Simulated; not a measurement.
**SiH2 on the (100) surface of germanium (p(2x2) alternately buckled dimers; a constructed slab, bottom: dihydride, held), one in a cell of 66 Å², started at the site 'top Ge'**

Level of theory: PBE (plane waves to 420 eV, PAW).

Set-up: 43 atoms, 11.3 Å thick at the start with caps and adatoms under the adsorbate (thin: gaps and levels are the slab's own); mesh 3x3x1; 0.01 eV smearing; dipole correction on; 24 atoms held, the rest relaxed; start symmetry kept, larger cells not searched; no spin (no spin-polarised run to compare, though such a face may carry moments), no spin-orbit, no U, no dispersion correction. The slab shows no gap over 0.04 eV on its mesh. At the end it is bonded to Ge. In PBE this state lies 1.54 eV over the lowest of the starts that converged ('bridge Ge-Ge (span 4.1 Å)').

The adsorption energy against SiH4(g) − H2(g) comes out as 1.45 eV and the work function of the top face is 4.15 eV. The change of the work function is -0.39 eV. The change of the step from the bottom to the top vacuum level, against the clean slab is -0.10 eV and the energy released by relaxation is 0.52 eV. The height of the binding atom over the mean of the host atoms within 0.3 Å of the top one is 1.846 Å, the nearest host atoms of the binding atom comes out as Ge at 2.31 Å, Ge at 3.94 Å, Ge at 4.08 Å and the largest move of a host atom is 0.46 Å. The caution is the clean host was not checked against rearrangement in a larger or rattled cell. The cost is roughly 40 core-minutes.

A negative adsorption energy means that the adsorbate is more stable on the surface than in its reference.
